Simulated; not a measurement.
## Converging the k-point mesh: LaTe (Fm-3m, 2 atoms in the cell)

```
LaTe
1.0
    0.00000     3.23089     3.23089
    3.23089     0.00000     3.23089
    3.23089     3.23089     0.00000
La Te
1 1
Cartesian
  0.00000   0.00000   0.00000
  3.23089   3.23089   3.23089
```

Method of the run: PBEsol, default PAW files made with PBE (plane waves).

Base settings: basis.ecutwfc = 30.9 Ry; kpoints.mp_grid.grid = 9 9 9; hamiltonian.xc = pbesol; hamiltonian.pseudopotentials = {kind: paw} (the program's default PAW files); scf.occupations.method = gaussian; scf.occupations.width = 0.0073 Ry.

The second cell is the first with its lattice scaled by 0.98.

Only quantities that move along the ladder and can be compared are tabulated.

The count of work is k-points × plane waves × bands × iterations; it is no time. 

The starting cell comes from a database of computed structures (which also holds hypothetical and non-ambient phases and stackings), without a prior relaxation at this level. Its lattice was rescaled by up to half a per cent. The program's pressure includes its estimate of the finite-basis (Pulay) stress.

Steps (kpoints.mp_grid.grid): 2 2 2; 3 3 3; 4 4 4; 5 5 5; 6 6 6; 7 7 7; 8 8 8; 9 9 9; 10 10 10; 11 11 11; 13 13 13; 14 14 14; 16 16 16; 17 17 17; 19 19 19; 21 21 21; 23 23 23; 26 26 26; 29 29 29.

**Question.** What is the coarsest kpoints.mp_grid.grid that holds the energy of the compressed cell less the first within 2 meV/atom of the last step, with all finer ones?

**Answer.** 4 4 4, at 0.010 of the last step's count of work; the step before is off by 5.1 meV/atom.

**Question.** What is the coarsest kpoints.mp_grid.grid that holds the free energy within 0.5 meV/atom of the last step, with all finer ones?

**Answer.** 13 13 13, at 0.12 of the last step's count of work; the step before is off by 0.54 meV/atom.

**Question.** What is the coarsest kpoints.mp_grid.grid that holds the pressure within 0.1 GPa of the last step, with all finer ones?

**Answer.** 4 4 4, at 0.010 of the last step's count of work; the step before is off by 0.38 GPa.

| kpoints.mp_grid.grid | free energy less the last step's (meV/atom) | energy of the compressed cell less the first (meV/atom) | pressure (GPa) | count of work / last |
|---|---|---|---|---|
| 2 2 2 | 13.76 | 8.89 | -1.22 | 0.0038 |
| 3 3 3 | 40.42 | 3.17 | -1.53 | 0.0050 |
| 4 4 4 | -4.45 | -2.32 | -1.94 | 0.010 |
| 5 5 5 | -5.07 | -2.19 | -1.92 | 0.015 |
| 6 6 6 | -7.22 | -2.43 | -1.95 | 0.020 |
| 7 7 7 | 3.14 | -1.63 | -1.88 | 0.029 |
| 8 8 8 | 1.81 | -1.47 | -1.87 | 0.043 |
| 9 9 9 | -2.82 | -2.16 | -1.92 | 0.051 |
| 10 10 10 | 1.16 | -1.81 | -1.89 | 0.069 |
| 11 11 11 | 0.54 | -1.80 | -1.89 | 0.082 |
| 13 13 13 | 0.15 | -1.88 | -1.90 | 0.12 |
| 14 14 14 | 0.29 | -1.90 | -1.90 | 0.15 |
| 16 16 16 | -0.21 | -2.00 | -1.91 | 0.21 |
| 17 17 17 | 0.20 | -1.96 | -1.90 | 0.24 |
| 19 19 19 | -0.17 | -2.02 | -1.91 | 0.32 |
| 21 21 21 | 0.05 | -1.96 | -1.91 | 0.42 |
| 23 23 23 | 0.03 | -1.97 | -1.91 | 0.54 |
| 26 26 26 | 0.00 | -1.98 | -1.91 | 0.75 |
| 29 29 29 | 0.00 | -1.98 | -1.91 | 1.0 |

The energy difference between the two cells stays within 1 meV/atom of the last step's from 4 4 4 on, the total only from 11 11 11 on: much of the error is common to both cells and cancels.

Two neighbours can agree and both be off: 4 4 4 and 5 5 5 differ by 0.62 meV/atom in the free energy, yet lie 4.45 and 5.07 meV/atom below the last step.

Keys are those of the program.
